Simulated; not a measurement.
# VZn2N3, response to strain

Base system: VZn₂N₃ (space group Cmc2_1, No. 36; a cell from a computed database, its experimental status unchecked).

```xyz
12
Lattice="4.7156 -2.7613 0.0000 4.7156 2.7613 0.0000 0.0000 0.0000 5.2191" Properties=species:S:1:pos:R:3 pbc="T T T"
V      4.7156    -1.8662     2.8112
V      4.7156     1.8662     0.2017
Zn     6.2862    -0.9083     0.1359
Zn     3.1450     0.9083     2.7454
Zn     3.1450    -0.9083     0.1359
Zn     6.2862     0.9083     2.7454
N      6.1576    -0.9930     3.3464
N      3.2736     0.9930     0.7368
N      3.2736    -0.9930     3.3464
N      6.1576     0.9930     0.7368
N      4.7156    -1.9495     0.9528
N      4.7156     1.9495     3.5623
```

Cartesian axes are those of the cell as printed.

Strains are applied to the cell and any free atomic positions relax; under biaxial strain the out-of-plane vector relaxes too.

All numbers come from PBEsol, scalar-relativistic without spin-orbit coupling.

Notes on the quantities. pressure: mean of the normal stresses, compression positive.

```tsv
case	band gap	volume per atom	pressure
base	1.18 eV	11.33 Å³	0.00 GPa
biaxial strain −4.58 %, plane normal [001], relaxed out of plane	1.14 eV	[?]	[?]
isotropic strain −3.16 %	1.14 eV	10.29 Å³	20.27 GPa
tensor shear ε_xy = +0.75 %	1.18 eV	11.33 Å³	-0.01 GPa
```

Task: Complete the table.

Result: 
- biaxial strain −4.58 %, plane normal [001], relaxed out of plane, volume per atom: 10.71 Å³
- biaxial strain −4.58 %, plane normal [001], relaxed out of plane, pressure: 9.01 GPa

No phonon test of stability was made. Seeded moments were not kept for the base. The final runs are not spin-polarised.
